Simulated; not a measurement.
Band offset of SiC/AlN (001) on AlN by the potential line-up, from a (001) superlattice of 6 double layers of SiC and 6 of AlN (both in the zinc blende type), in-plane lattice that of AlN; at each interface one plane holds the two anions half and half, in a 1x2 pattern; the cell holds N12C12Si12Al12 (AlN held in this type, which need not be the stable form). Offsets are the edge of AlN less that of SiC.

Levels used, each named beside its values: PBE (plane waves to 420 eV, PAW); HSE06 (plane waves to 420 eV, PAW). Geometries and values that name no level are of the first. No spin–orbit coupling; PBE gaps are too small against experiment. Its k-point mesh 8×4×1, Fermi–Dirac width 0.01 eV. HSE06 ran on meshes of its own (6×6×5); its edges and gaps are taken over the mesh and over extra points off it, mostly where PBE has its edges.

| quantity (eV) | SiC | AlN |
|---|---|---|
| valence edge over the bulk's mean potential (HSE06) | 6.778 | 2.501 |
| conduction edge over the same (HSE06) | 8.926 | 7.031 |

In the superlattice the mean electrostatic potential energy in AlN lies +2.707 eV against that in SiC (PBE).

Task: Work out the offsets and the type of alignment.

Result: Valence: 2.501 − (6.778) + (+2.707) = -1.570 eV. Conduction: 7.031 − (8.926) + (+2.707) = +0.812 eV. The junction is type I (straddling).
